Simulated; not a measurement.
Take NiSi₂ (space group Fm-3m, No. 225; a = 5.3898 Å; non-magnetic) as the base.

Calculations: PBEsol (PAW; 420 eV plane waves; spin-orbit coupling left out), earlier PAW set.

Before the change:

- Shortest interatomic distance = 2.334 Å
- Space group = Fm-3m (No. 225)
- Band gap = zero

It is then changed as follows: the moments start antiparallel in the pattern ↑↓ in a 6-atom cell (cell doubled with q = (0, 1/2, 1/2) in the reciprocal basis of the base), and the cell is relaxed again.

Starting cell:

```
CELL_PARAMETERS angstrom
      0.00000    -2.69488    -2.69488
      0.00000    -2.69488     2.69488
     -5.38975     0.00000     0.00000
ATOMIC_POSITIONS crystal
  Ni 0.00000 0.00000 0.00000
  Ni 0.50000 0.50000 0.50000
  Si 0.50000 0.00000 0.75000
  Si 0.00000 0.50000 0.25000
  Si 0.50000 0.00000 0.25000
  Si 0.00000 0.50000 0.75000
```

Signs of the starting moments, in the order of the atoms: + − 0 0 0 0.

Problem. How does this affect the shortest interatomic distance, energy relative to the base, space group and band gap?

Solution. The shortest interatomic distance is still 2.334 Å; the energy stays essentially unchanged (to 0.01 eV only: unlike meshes or grids); the space group is in effect still Fm-3m (No. 225), since the moments vanish and the same non-magnetic crystal returns (the relaxed cell is labelled I4/mmm (No. 139) only because of a tiny tetragonal strain, an artefact of the doubled cell's uneven k-mesh); the band gap is still zero.

Whether these cells are dynamically stable was not tested. Seeded moments were not kept for ↑↓ start, q = (0, 1/2, 1/2), 6 atoms and the base. The final runs are not spin-polarised.
